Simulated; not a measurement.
Starting geometry of a relaxation of a model of amorphous silicon oxynitride (Si₄₅O₁₈N₄₈), as a machine-learned potential (CHGNet) and a short ab initio anneal left it, thermal displacements included (the thermostat lags, so the frame can be far hotter than the set 300 K). It is a model cell: composition and starting density were chosen by hand, and all elements were melted together.

```
N16O6Si15
1.0
   11.10891     0.00000     0.00000
    0.00000    11.10891     0.00000
    0.00000     0.00000    11.10891
Si O N
45 18 48
Cartesian
  1.29078   8.76717   9.86063
  8.56028   3.82682  10.72169
  6.58312   1.56233   6.91101
  2.86169   1.90992   2.63107
  6.12451   3.56929   9.40611
 11.07561   6.49792   5.01383
  9.73173   6.36632   9.71111
  5.37338   7.63158   5.63055
  3.73594   2.21498   5.85454
  7.18549   9.63364   3.57069
  8.37816   5.48957   5.83846
  4.09274   1.69051  11.05031
  7.39208   6.18318   3.02592
  8.96592   2.69752   5.45836
  9.06011   7.43313   7.15943
  4.32681   5.25240   7.15100
  5.75737  10.09459   1.07843
  2.28054   1.75423   8.60993
  5.44686  10.79375   5.97652
  1.67791   6.78777   0.87188
  1.38031   7.07017   7.47313
  6.75633   5.92877   8.57531
  9.75490  10.31857   9.12156
  0.87832  10.15786   7.42552
 10.18896   5.52180   1.49270
  1.82238   3.87273   7.94713
  6.15069   3.87965   5.08655
  4.92169   8.18643   8.19751
  7.83304   0.75518   2.83425
  6.09278   7.79521   1.61240
  1.12372   8.98251   4.85882
  3.62064  10.44238  10.23766
 11.09635   1.85572   3.40101
  4.07552   6.15872   2.66741
  7.38369   9.79442   7.38882
  8.75600   2.79413   2.15625
 10.50071   8.45207   0.78335
 10.04406   4.65514   7.86583
  2.14019   0.06792   4.21960
 10.62283   1.83603   7.76328
  7.45660   8.48772   9.83050
  4.25602   9.06413   3.55999
  1.49000   4.63596   2.94488
  9.96199  10.29689   3.15621
  8.02887   1.45692   9.51177
  0.49739   0.83310   4.52095
  9.97009   1.68720   6.40602
  3.06732   4.94286   3.03871
  0.85486   8.21642   1.53471
  9.47264   9.25135   1.87180
  9.16643   5.92010   2.92198
  3.12383   6.74890   1.41135
 10.80621   9.24477   4.12462
  4.11622   9.20350   9.22095
  5.06343   2.64097  10.01902
  7.15488   2.42122   2.61433
  8.38287   8.76062   6.50164
  2.29053   0.41928   2.55982
  1.68004   7.08656  10.36983
  2.12637   9.77683  10.71696
  4.29466   7.33463   3.91771
 10.41960   9.54446   7.75107
  1.96785   3.09556   9.53627
  7.35900   4.75303  10.01083
  0.81776   5.39428   1.46225
  6.72529  10.76901   2.29918
  6.94635   2.29580   8.46088
  5.82150   6.07806   2.12444
  4.80728   8.84541   1.92337
  5.64732   4.85245   8.16600
  8.47464  10.75912   4.01454
  9.38867   4.03148   1.18507
  7.11133   2.59542   5.56881
 10.38989   0.77340   2.18537
  1.23889   7.52818   5.82185
  9.77569   4.62966   9.56036
  7.31529   7.94937   3.05831
  2.85668   2.70380   7.19395
  5.63878   9.38078   6.96430
  3.13073   1.60126   4.50402
 10.53341   6.40157   7.96019
  0.87916   0.73697   8.06147
  7.15722   5.20890   4.60856
  9.60450   2.69013   3.89229
  7.94414   2.41260  10.80910
 10.01709   6.88907   0.27724
  2.41946   5.58197   7.83516
  5.51593   9.76690   4.50298
  7.90692  10.17991   9.12866
  9.21137   4.11632   6.42020
  0.14869   3.38101   7.79919
  4.57901   3.93369   5.64083
  1.30462   2.89658   2.88405
  4.39913   7.00683   6.99796
  1.74912  10.16741   6.01620
  9.62339   6.64098   5.63842
  1.72351   8.56082   8.32528
  7.70714   6.18292   7.25502
  4.91172   1.22026   6.63034
  6.83246   8.63616   0.32664
  9.09636   1.20005   1.69872
  9.45741   0.88925   8.91894
  2.50075   9.37467   3.90106
  3.99823   2.50086   1.34379
  7.07195   0.09004   6.44711
  8.86375   7.72325   9.11413
  4.80210   0.04372   0.14971
  6.09542   7.45792   9.22263
  3.34897   0.96739   9.62871
 10.74022   9.35257  10.39273
  0.54248   5.36511   4.01496
```

Method: PBE, scalar-relativistic without spin-orbit coupling (plane waves to 420 eV, PAW). Sampling: the zone centre alone; Fermi-Dirac width 0.02 eV; no spin polarisation. The cell may change its volume, not its shape.

Cut-offs for bonds: Si-Si 2.60 Å, Si-O 1.92 Å, Si-N 2.20 Å, O-O 1.58 Å, O-N 1.64 Å, N-N 1.70 Å. Two cations that share two anions don't count as bonded, nor two that share one unless they lie closer than Si-Si 2.38 Å.

What does the relaxation do?

The energy falls by 141 meV/atom in 13 steps, and the largest force component goes from 4.92 to 0.019 eV/Å. Self-consistency was reached. The volume changes by +0.8 %, to 1382.5 Å³ (the energy change holds a step of up to some meV/atom where a fresh plane-wave basis is taken at the new cell). Stress components of up to 2.0 GPa stay. Mean coordination at one set of cut-offs (metal atoms count anions alone where O, N, F or Cl are present): Si 3.91 to 3.93, O 2.00 to 2.00, N 2.96 to 2.98. A later run seeded with moments lost them.

How do the atoms move (Å, apart from the cell's own change and a common shift)?


```
atom     dx     dy     dz
----  -----  -----  -----
Si8    0.45   0.00   0.16
O46    0.21   0.28   0.31
N104  -0.20  -0.41   0.07
N70   -0.37  -0.08   0.09
O62    0.02   0.38  -0.01
N74    0.15  -0.14   0.32
O58   -0.32   0.01   0.20
N107   0.17  -0.16  -0.29
O51   -0.25   0.20  -0.15
N87   -0.07  -0.10  -0.33
O54   -0.03   0.10  -0.33
N111  -0.06  -0.18   0.27
N99    0.11  -0.09  -0.28
N64   -0.30   0.00  -0.07
N65   -0.17   0.12   0.22
O60    0.25  -0.17  -0.02
O61   -0.25  -0.03  -0.15
N101   0.27   0.00   0.10
Si39  -0.01   0.16   0.23
N79    0.21  -0.17   0.05
N103   0.19   0.17   0.09
O55   -0.04   0.12   0.24
Si29   0.05  -0.02  -0.26
N97   -0.25   0.03  -0.07
Si31   0.25   0.02   0.08
O57    0.08   0.00   0.24
O47   -0.25  -0.07   0.03
O59   -0.26  -0.01   0.03
N72   -0.22   0.13  -0.01
O53    0.24   0.06  -0.03
Si25  -0.20   0.11   0.09
Si15  -0.08  -0.11   0.21
Si19   0.19  -0.14  -0.05
N106  -0.11  -0.20   0.06
Si36   0.18   0.05   0.14
N71   -0.03  -0.11  -0.20
O56    0.21  -0.08   0.04
Si13  -0.08   0.14   0.15
Si16  -0.21   0.05  -0.05
N81    0.19  -0.05   0.08
N84    0.15   0.15  -0.01
Si32   0.04  -0.06  -0.19
N75   -0.20  -0.01  -0.03
N80    0.17   0.00  -0.10
Si40   0.09  -0.18   0.00
N89    0.03  -0.20   0.01
Si12   0.15  -0.13   0.01
N96   -0.16   0.12   0.00
Si45   0.08   0.14  -0.11
Si22  -0.15  -0.07   0.09
N73    0.16   0.10  -0.04
Si10  -0.14   0.05  -0.11
Si33   0.15   0.02   0.11
N105   0.18  -0.02   0.01
N102   0.16   0.05   0.06
Si2   -0.10   0.13  -0.04
Si3    0.07   0.06  -0.15
Si14   0.14   0.10   0.02
N66   -0.08   0.03  -0.15
N77   -0.15   0.08  -0.03
Si5   -0.10  -0.06  -0.12
N82    0.15  -0.02   0.06
O63    0.07   0.09  -0.12
N94    0.12   0.02  -0.10
Si7    0.14   0.04   0.07
N86   -0.15  -0.02   0.06
Si42  -0.10  -0.10  -0.07
O52    0.02  -0.05  -0.15
N109  -0.09  -0.10   0.08
Si20  -0.13   0.01   0.08
Si9    0.10   0.11  -0.03
N67   -0.03  -0.07  -0.13
N76   -0.13   0.07   0.02
Si35   0.12   0.05   0.05
Si21  -0.13  -0.04  -0.02
Si17   0.00  -0.05  -0.12
Si38   0.09  -0.09   0.04
O50    0.13   0.01   0.00
Si1   -0.03  -0.08   0.09
N95   -0.06   0.11  -0.01
Si41  -0.06  -0.09   0.03
Si34  -0.04   0.00  -0.11
N90   -0.02   0.09   0.06
Si4   -0.10  -0.03   0.03
Si43  -0.08  -0.01   0.07
O49   -0.03   0.00  -0.10
Si44   0.06  -0.08   0.03
Si24   0.08   0.03   0.06
N98   -0.10   0.00   0.01
N92    0.06   0.06   0.05
N69   -0.01   0.08  -0.05
Si18   0.08  -0.03   0.04
N91    0.02  -0.04  -0.08
N108   0.01   0.00  -0.09
N100  -0.07   0.03  -0.01
Si6   -0.06  -0.04   0.03
Si27   0.06   0.04  -0.02
N83    0.03   0.00  -0.07
Si28   0.03   0.01  -0.07
N93    0.02   0.04  -0.06
Si23   0.00  -0.03   0.07
Si37  -0.05   0.05  -0.03
Si11  -0.06   0.03   0.02
N88    0.00  -0.01  -0.06
O48    0.02  -0.01   0.05
N78    0.01  -0.04   0.01
Si30  -0.01  -0.01   0.04
N68   -0.03   0.03  -0.01
N85   -0.02  -0.03  -0.01
N110   0.00   0.01  -0.03
Si26   0.00   0.00  -0.03
```
